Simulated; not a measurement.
## Mo on the Ta site (Mo_Ta) (epsilon TaN host)

All values below come from PBE, PAW (plane waves to 420 eV). Cell: 72 sites, 2×2×3 repeats of a cell of 6 atoms; final energies on a 4×4×4 Γ-centred mesh. The relaxation kept the symmetry of the starting site. Site at the start: the Ta(1) site. Finite-size and sampling errors can reach tenths of an eV here.  Spin–orbit coupling is left out, which matters for these heavy elements. Each state is the lowest found from its start.

Formation energies E_f are those of the neutral cell. Chemical conditions: N-richest allowed (Δμ(Ta) = -1.66 eV, Δμ(Mo) = -0.13 eV, bounded by Ta3N5 (Cmcm), MoN (P6_3mc); only phases computed here count, gases as isolated molecules at 0 K). Reference phases: Mo: bcc Mo, Ta: bcc Ta.

| charge | moment (μB) | point group | largest move off a lattice site (Å) | E_f, N-richest allowed (eV) | above the lowest spin state (eV) |
|---|---|---|---|---|---|
| 0 | quenched | D3h | 0.02 | 0.12 | 0.00 |
| 0 | quenched | D3h | 0.02 | 0.12 | 0.00 |

Point groups are those of the whole cell at tolerances of 0.03 and 0.1 Å ("near" where only the looser one holds); none is given for unsettled states.

Starting moments that weren't kept: charge 0 began with 3 μB and ended with 0.0; charge 0 began with 1 μB and ended with 0.0.

Flagged in the runs: a host that isn't quite at rest in this cell.

All states together cost roughly 4 core-hours.
